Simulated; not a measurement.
**Worked sum: surface energy of the Cu(100) slab, the mean of its two faces**

This concerns the surface energy of the Cu(100) slab, the mean of its two faces. Reaction: 21 Cu (fcc) → cell A.

A: a slab of Cu (fcc, Fm-3m) cut along (100), 21 atoms, square cell of 2.57 Å (6.6 Å²), symmetry P4/mmm within 0.02 Å, 36.2 Å thick under 16 Å of vacuum, in-plane vectors held at the crystal's; planes from bottom to top: Cu × 21; all atoms within 0.5 Å of the crystal's sites, in a cell too small to show a reconstruction; spin state with PBE: run without spin.

Setting: static, neutral cells (PAW) whose structures rest at the PBE level. The program runs with its PAW set soft_1. Other levels take these structures. The lattices are those relaxed with PBE, so at other levels the solids can be strained. Larger cells are relaxed from a start prepared with the learned potential CHGNet till forces fall under 0.03 eV/Å, which some starts already meet. A dispersion term (D3(BJ), or D4 for r2SCAN) was computed beside these levels and is taken off wherever the name lacks it. Space groups of crystals are read within 0.01 Å.

Total energies of the cells in eV, at zero smearing width. They compare only within one column; the weights balance every element.

```csv
cell,atoms,weight,r2SCAN
A: Cu(100) slab,21,+1,-139254.69004
Cu (fcc),1,−21,-6631.24358
```

r2SCAN: (-139254.69004) − 21 × (-6631.24358) = 1.4252 eV; dividing by 2 × 6.585 Å² and converting at 16.022 J/m² per eV/Å² gives 1.73 J/m².
